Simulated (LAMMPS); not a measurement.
MD of HgTe (zinc blende) at zero pressure over temperature, 4096 atoms; each row names its start.

All values are model results, not measurements: classical MD, pair style sw, file CdTeZnSeHgS0.sw, run in LAMMPS.

```tsv
T (K), start	state	volume	enthalpy	first peak of g(r), Hg-Te	coordination number of Hg by Te	D(Hg)	D(Te)
100, crystal	crystal; no diffusion seen in 30 ps	33.7653 ± 0.0003 Å³/atom	-1.5281 ± 0.0001 eV/atom	2.79 Å, height 24.1	4.00 (counted to 3.78 Å)	-	-
200, crystal	crystal; no diffusion seen in 30 ps	33.8250 ± 0.0006 Å³/atom	-1.5018 ± 0.0001 eV/atom	2.80 Å, height 18.2	4.00 (counted to 3.86 Å)	-	-
300, crystal	crystal; no diffusion seen in 30 ps	33.8729 ± 0.0007 Å³/atom	-1.4750 ± 0.0001 eV/atom	2.80 Å, height 15.2	4.00 (counted to 3.90 Å)	-	-
430, crystal	crystal; no diffusion seen in 30 ps	33.9259 ± 0.0007 Å³/atom	-1.4396 ± 0.0001 eV/atom	2.81 Å, height 12.9	4.00 (counted to 3.90 Å)	-	-
570, crystal	crystal; no diffusion seen in 30 ps	33.977 ± 0.001 Å³/atom	-1.4005 ± 0.0002 eV/atom	2.81 Å, height 11.2	4.00 (counted to 3.86 Å)	-	-
710, crystal	crystal; no diffusion seen in 30 ps	34.0278 ± 0.0005 Å³/atom	-1.3604 ± 0.0002 eV/atom	2.81 Å, height 10.0	4.00 (counted to 3.74 Å)	-	-
860, crystal	crystal; no diffusion seen in 30 ps	34.087 ± 0.002 Å³/atom	-1.3157 ± 0.0001 eV/atom	2.81 Å, height 9.1	4.00 (counted to 3.82 Å)	-	-
1000, crystal	crystal; no diffusion seen in 30 ps	34.159 ± 0.004 Å³/atom	-1.2717 ± 0.0004 eV/atom	2.81 Å, height 8.3	4.00 (counted to 3.82 Å)	-	-
1140, crystal	liquid	34.34 ± 0.02 Å³/atom	-1.197 ± 0.006 eV/atom	2.90 Å, height 4.3	3.91 (counted to 3.78 Å)	(4.1 ± 0.5) × 10^-5 cm²/s	(3.7 ± 0.4) × 10^-5 cm²/s
520, melt	liquid	32.03 ± 0.04 Å³/atom	-1.247 ± 0.002 eV/atom	2.91 Å, height 5.8	4.36 (counted to 3.78 Å)	-	-
660, melt	liquid	32.40 ± 0.02 Å³/atom	-1.1884 ± 0.0007 eV/atom	2.94 Å, height 4.9	4.30 (counted to 3.78 Å)	(9.2 ± 0.3) × 10^-6 cm²/s	(8.0 ± 0.3) × 10^-6 cm²/s
760, melt	liquid	32.88 ± 0.03 Å³/atom	-1.1476 ± 0.0005 eV/atom	2.94 Å, height 4.6	4.11 (counted to 3.74 Å)	(1.63 ± 0.07) × 10^-5 cm²/s	(1.46 ± 0.03) × 10^-5 cm²/s
860, melt	liquid	33.53 ± 0.03 Å³/atom	-1.1076 ± 0.0006 eV/atom	2.94 Å, height 4.3	3.98 (counted to 3.74 Å)	(2.71 ± 0.07) × 10^-5 cm²/s	(2.4 ± 0.1) × 10^-5 cm²/s
950, melt	liquid	34.26 ± 0.03 Å³/atom	-1.0713 ± 0.0005 eV/atom	2.95 Å, height 4.1	3.91 (counted to 3.78 Å)	(3.39 ± 0.02) × 10^-5 cm²/s	(3.08 ± 0.09) × 10^-5 cm²/s
1040, melt	liquid	35.02 ± 0.04 Å³/atom	-1.0376 ± 0.0005 eV/atom	2.95 Å, height 4.0	3.73 (counted to 3.74 Å)	(4.67 ± 0.04) × 10^-5 cm²/s	(4.14 ± 0.09) × 10^-5 cm²/s
1190, melt	liquid	36.44 ± 0.08 Å³/atom	-0.9806 ± 0.0007 eV/atom	2.94 Å, height 3.7	3.59 (counted to 3.78 Å)	(6.8 ± 0.2) × 10^-5 cm²/s	(6.01 ± 0.08) × 10^-5 cm²/s
1240, melt	liquid	37.13 ± 0.05 Å³/atom	-0.9601 ± 0.0005 eV/atom	2.94 Å, height 3.7	3.50 (counted to 3.78 Å)	(7.2 ± 0.2) × 10^-5 cm²/s	(6.6 ± 0.2) × 10^-5 cm²/s
1330, melt	liquid	38.36 ± 0.02 Å³/atom	-0.9250 ± 0.0006 eV/atom	2.95 Å, height 3.6	3.32 (counted to 3.74 Å)	(8.9 ± 0.2) × 10^-5 cm²/s	(7.4 ± 0.2) × 10^-5 cm²/s
1520, melt	liquid	42.9 ± 0.4 Å³/atom	-0.843 ± 0.002 eV/atom	2.94 Å, height 3.5	3.06 (counted to 3.78 Å)	(1.26 ± 0.02) × 10^-4 cm²/s	(1.05 ± 0.03) × 10^-4 cm²/s
```

Measured melting point: 946.1 K (chemicals 1.5.2 (Python package), Misc/Physical Constants of Inorganic Compounds.csv; one source, unchecked).

Caution (rows 430, crystal; 570, crystal; 710, crystal; 860, crystal; 1000, crystal; 1140, crystal; 520, melt; 660, melt; 760, melt; 860, melt; 950, melt; 1040, melt; 1190, melt; 1240, melt; 1330, melt; 1520, melt): a run this short can hold a crystal over, or a liquid under, the potential's own melting point, which these runs don't give.

Caution (rows 1140, crystal; 520, melt): enthalpy drifts during the constant-pressure average: a transition or slow ageing; fluctuation values are void. The row 1140, crystal melted during its run: its volume and enthalpy are averages over the melting, not values of the liquid, and its g(r), coordination number and D are those of a liquid held at that volume, which is too small for zero pressure.

Caution (rows 1140, crystal; 520, melt; 660, melt; 760, melt; 860, melt; 950, melt; 1040, melt; 1190, melt; 1240, melt; 1330, melt; 1520, melt): the real compound melts congruently only under the pressure of its own vapour and loses its more volatile element when open.

From the crystal rows between 100 and 430 K, estimate the mean linear expansion coefficient and the heat capacity. The slope of ln V over three gives 4.8 × 10^-6 /K, and dH/dT = 3.1 kB/atom. Nuclei are classical here, so the heat capacity stays near 3 kB/atom, where a real crystal's falls off below its Debye temperature.

Fit an Arrhenius law to the diffusion of Hg in the liquid. ln D against 1/T from 660 to 1520 K gives an activation energy of 0.26 eV and D0 = 0.00085 cm²/s.

Fit an Arrhenius law to the diffusion of Te in the liquid. ln D against 1/T from 660 to 1520 K gives an activation energy of 0.25 eV and D0 = 0.00071 cm²/s.

States go by the mean squared displacement: a species diffuses where it passes 1.5 Å², still rises and gives D over 1e-6 cm²/s; a crystal has left its structure where atoms lie 0.35 Å off their sites on average or a cubic box changes its shape by 3 %, or the axial ratios of another lie 8 % off the starting cell's, which the potential's own relaxation can also do.

Errors of D are the spread over four groups of atoms in one short run; a floor of about 5 %, a picked value, is safer.

Uncertainties are statistical and leave out the potential's own error.
